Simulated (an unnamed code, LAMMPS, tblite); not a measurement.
## How well does each level of theory give the lattice parameter a of antifluorite Li₂O?

Reference value: 4.573 Å (measured, low temperature, a(T) extrapolated to 0 K; zero-point expansion not removed; as tabulated in Shukla et al. (1998), arXiv:cond-mat/9803380).

```json
[
 {"level (code)": "ionic model bush1994 (shell model, LAMMPS)", "value (Å)": "4.619", "difference (%)": "+1.01"},
 {"level (code)": "GFN2-xTB (tblite)", "value (Å)": "4.940", "difference (%)": "+8.03"},
 {"level (code)": "LDA (unnamed code)", "value (Å)": "4.493", "difference (%)": "-1.75"},
 {"level (code)": "PBE (unnamed code)", "value (Å)": "4.626", "difference (%)": "+1.16"},
 {"level (code)": "PBE-D3(BJ) (unnamed code)", "value (Å)": "4.524", "difference (%)": "-1.07"},
 {"level (code)": "r²SCAN (unnamed code)", "value (Å)": "4.573", "difference (%)": "0.00"},
 {"level (code)": "HSE06 (unnamed code)", "value (Å)": "4.567", "difference (%)": "-0.13"}
]
```

Leaving aside ionic model bush1994, which can be fitted to such values or carry a doubt: Nearest, and too close to rank with a margin of 0.67 % (twice that across the reference) picked here for doubts on the reference and the settings, and for temperature and zero-point motion: r²SCAN (0.00 %), HSE06 (-0.13 %). GFN2-xTB (+8.03 %) misses by most. Within 2 %: LDA, PBE, PBE-D3(BJ), r²SCAN, HSE06. Of the first-principles levels, DFT without exact exchange (LDA, PBE, PBE-D3(BJ), r²SCAN) would do here.

The measured value isn't corrected to a static lattice, so vibrations enter the comparison. A static lattice is as a rule a little smaller than the measured one.  GFN2-xTB: the method was fitted mainly to molecules. GFN2-xTB: this level closes the gap of the solid. GFN2-xTB: the run uses a supercell at the zone centre in place of a k mesh. Cutoffs and k meshes differ between the levels. The unnamed code's density-functional and Hartree–Fock values are scalar-relativistic unless marked +SOC, with PAW data made under PBE.

Empirical potentials (ionic model bush1994) are fitted to chosen data, which need not cover the solid at hand: agreement can be built in, and what lay outside the fit can be far off.

Differences are worked out from the printed values.

The unnamed code is a quantum-chemistry and plane-wave program.
